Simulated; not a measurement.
Given:

```yaml
crystal:
  lattice:
    - [0.00000, 2.25469, 2.30949]
    - [2.25469, 0.00000, 2.30949]
    - [2.25469, 2.25469, 0.00000]
  atoms:
    - { symbol: Zn, position: [0.00000, 0.00000, 0.00000] }
    - { symbol: O, position: [0.75000, 0.75000, 0.75000] }
```

Level of theory: r2SCAN with spin-orbit coupling, rigid bands (plane waves, PAW). Condition of this run: biaxial stress xx = yy = 1 GPa (compression positive) (the target of the relaxation). Geometry: cell and atoms relaxed with r2SCAN, then loaded as said.

Question: What conductivity effective mass do dilute holes have at 300 K?

Answer: 1.60 (x), 1.60 (y), 1.69 (z) mₑ.

Question: Predict the electron conductivity mass (n e² τ/σ) at 300 K, by direction if it differs.

Answer: 0.194 (x), 0.194 (y), 0.20 (z) mₑ.

Question: And the band gap?

Answer: 1.10 eV at this level; semilocal functionals usually fall short of the measured gap.

Rigid bands, one relaxation time for all states, no polarons.

ZnO under load (space group I-4m2) is not the form stable at room temperature and pressure; it is a metastable, high-pressure, high- or low-temperature or hypothetical form.
